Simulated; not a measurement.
## Competing hops of O-vacancy pair in wurtzite GaN, charge state +2

System: O-vacancy pair (O on one host N site, one N site vacant) in wurtzite GaN (charge state +2). The numbers are results of PBE, PAW (plane waves to 420 eV), not measurements.

72-site cell at the relaxed PBE lattice, one k-point at (0.125, 0.250, 0.250), smearing 0.01 eV, spin-restricted, no finite-size correction. Static, classical nuclei. The charge state is imposed; whether it is stable for some Fermi level was not computed. Forms of the defect that were not tried may lie lower.

Barriers: single points on a 2×2×2 k-point mesh shifted by half a step along c at the bands' geometries.

```csv
Route,Start site over the lowest site run (eV),Hop (Å),Forward barrier (eV),Backward barrier (eV),Neighbours at the start,Neighbours at the saddle,Saddle order,"Forward, on the band's own sampling (eV)"
O and the vacancy change places (O-vacancy distance between ideal sites 3.21 Å throughout),0.06,3.20,3.15,3.12,"Ga at 2.03, 2 Ga at 2.06, Ga at 2.10 Å","Ga at 1.89, Ga at 2.09, 2 Ga at 2.11 Å","not checked, on a symmetry element",3.16
a nearby N atom hops onto the vacant site (O-vacancy distance between ideal sites 3.21 → 5.57 Å),0.06,3.19,3.48,3.55,"Ga at 1.94, Ga at 1.97, Ga at 1.98, Ga at 2.00 Å","Ga at 1.85, Ga at 2.13, Ga at 2.18, Ga at 2.38 Å",not checked,3.47
a nearby N atom hops onto the vacant site (O-vacancy distance between ideal sites 3.21 Å throughout),0.06,3.20,3.50,3.47,"Ga at 1.94, Ga at 1.95, Ga at 1.99, Ga at 2.00 Å","Ga at 1.83, Ga at 1.89, Ga at 2.14 Å",not checked,3.53
```

Paths come from nudged elastic bands with a climbing image. Of the routes that converged and passed our checks, the lowest saddle point lies 3.21 eV above the lowest of the sites run (O and the vacancy change places (O-vacancy distance between ideal sites 3.21 Å throughout)); other sites, such as split forms, and other routes may lie lower. A band can be held on a symmetry element, so unchecked saddle points there may be too high.

The whole set of runs took about 2.8 core-hours (a rough figure).
